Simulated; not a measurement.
Amorphous germanium oxide (Ge₁₈O₃₆), 54 atoms at 3.55 g/cm³, one PBE-relaxed geometry, zone centre. Methods: PBE, scalar-relativistic without spin-orbit coupling; r2SCAN, scalar-relativistic without spin-orbit coupling; HSE06, scalar-relativistic without spin-orbit coupling. Plane waves to 420 eV (r2SCAN 500 eV); exact exchange is cut at the cell's faces. At PBE the levels at the filled edge of the gap are localised (band-tail or defect states), and the nearest spread-out levels lie 2.9 eV apart at the zone centre. All rungs ran without spin polarisation.

The cell was made by melting and quenching with the CHGNet potential and then relaxed with DFT. O atoms were pushed apart under 1.9 Å during the dynamics, to hinder bonds among them. The hot cell started wider than the set density and was brought back towards it in steps. It is the lowest in DFT energy of 2 quenches. It is a model cell: composition and starting density were chosen by hand, and all elements were melted together. No dispersion term was used. Its density started from a set value of 3.71 and ended at 3.55 g/cm³. Cooling (nominally 84 K/ps over its main leg) ran many orders faster than in experiment, which tends to leave more defects and strain. A cell of this size samples the disorder only roughly. Volume and shape were free in the relaxation.

The relaxation ran on the zone centre alone. At PBE the level gap is 2.43 eV on a 2×2×2 Γ-centred mesh, and the spacing at the zone centre alone 2.43 eV.

**Question.** What zone-centre spacing does r2SCAN give, roughly?

**Answer.** 3.01 eV (+0.58 eV against PBE).

**Question.** What zone-centre spacing does HSE06 give, roughly?

**Answer.** 4.22 eV (+1.78 eV against PBE).

The highest filled and the lowest empty state spread over these numbers of atoms (participation numbers): PBE: 5.0 and 47.6; r2SCAN: 4.3 and 47.4; HSE06: 4.2 and 47.5.
